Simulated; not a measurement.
Worked example: zone-centre phonon calculation of Bi (R-3m, 2 atoms in the cell).

Method of the run: PBEsol without spin–orbit coupling, which matters for bismuth's bands and phonons; default PAW files made with PBE (plane waves).

```
CELL_PARAMETERS angstrom
      4.14499    -2.26363     0.00000
      4.14499     2.26363     0.00000
      2.90880     0.00000     3.72073
ATOMIC_POSITIONS crystal
  Bi 0.23400 0.23400 0.23400
  Bi 0.76600 0.76600 0.76600
```

Reference input (self-consistent single point, DFT, PBEsol, plane waves, default PAW files made with PBE): basis.ecutwfc = 420 eV; kpoints.mp_grid.grid = 9 9 9; hamiltonian.xc = pbesol; hamiltonian.pseudopotentials = {kind: paw} (the program's default PAW files); scf.occupations.method = gaussian; scf.occupations.width = 0.1 eV. This run's input differs from it in these lines:

Input:
```diff
@@ -12,3 +12,3 @@
   mp_grid:
-    grid: [9, 9, 9]
+    grid: [12, 12, 12]
 hamiltonian:
@@ -21,6 +21,5 @@
     width: 0.1 eV
-output:
-  forces: true
-  eigenvalues: true
-  stress: true
+phonons:
+  method: dfpt
+  qmesh: [2, 2, 2]
```

The program printed (abridged):

```
SCF iter   1: F=—  HF=-24483.999514 eV  |F-HF|=—  |Δ(HF+E_count)|=         —  Δρ=1.78e-3  dr2=2.74e-3  ethr=1.77e-3  ⟨swp⟩=6.0  Hψ=17548  notcnv=0
all-band conjugate gradients solve this SCF's bands
preconditioner: auto → Kerker (q_TF=auto, 2.370 Å⁻¹)
SCF iter   2: F=—  HF=-24483.998188 eV  |F-HF|=—  |Δ(HF+E_count)|=   1.33e-3  Δρ=1.08e-3  dr2=1.07e-3  ethr=9.12e-6  ⟨swp⟩=2.7  Hψ=8173  notcnv=0
   [... lines left out ...]
SCF iter   7: F=—  HF=-24483.997944 eV  |F-HF|=—  |Δ(HF+E_count)|=   5.91e-6  Δρ=4.68e-6  dr2=1.83e-8  ethr=1.66e-9  ⟨swp⟩=2.1  Hψ=6391  notcnv=0
SCF iter   8: F=—  HF=-24483.997944 eV  |F-HF|=—  |Δ(HF+E_count)|=   4.66e-9  Δρ=5.95e-7  dr2=5.33e-10  ethr=6.09e-11  ⟨swp⟩=2.0  Hψ=6429  notcnv=0
SCF iter   9: F=—  HF=-24483.997944 eV  |F-HF|=—  |Δ(HF+E_count)|=  5.09e-11  Δρ=2.58e-7  dr2=6.38e-11  ethr=1.78e-12  ⟨swp⟩=3.0  Hψ=6440  notcnv=0
SCF iter  10: F=-24483.997944 eV  HF=-24483.997944 eV  |F-HF|=3.64e-12  |Δ(HF+E_count)|=    0.00e0  Δρ=5.71e-8  dr2=3.75e-12  ethr=1.00e-12  ⟨swp⟩=6.1  Hψ=16657  notcnv=0
SCF 1 converged in 10 iterations: F = -24483.997944 eV  dr2 = 3.75e-12
WARN: eigensolver did not converge (k=12): 1 band(s) unlocked after 20 sweeps at ethr=1.00e-12 eV (lowest unlocked band 18, counted from 0 …
WARN: eigensolver did not converge in 4 slots of this pass, the one above among them; of largest residual over every band (k=93) …
   [... lines left out ...]
Free energy (F): -24483.997944 eV
Fermi energy:    9.652784 eV
   [... lines left out ...]
  largest difference from the sums on the solved wave vectors: F 8.95e-2 eV, S 1.22e-4 and C_V 3.23e-5 eV/K
  zero-point energy: 0.026156 eV/cell   skipped modes (ω ≤ 0): 3   left out of the sums: 8.57e-5 of the cell's modes …
```

The run converged in 10 iterations. 

Summary of the result:
| Quantity | Result |
|---|---|
| Free energy E − TS (on the zero of these files) | -24483.9979 eV |
| Fermi level (on the code's own zero) | 9.65 eV |
| Zone-centre frequencies (cm⁻¹; negative means imaginary) | 0, 0, 0, 77, 77, 106 |

The starting cell has typed, rounded lattice constants, without a prior relaxation at this level. Its lattice was rescaled by up to half a per cent. The atoms weren't relaxed either: in the reference run, a force of 0.16 eV/Å acts on each, so the frequencies aren't those of the equilibrium structure.

Cost on one core of a shared machine: roughly 10 min.
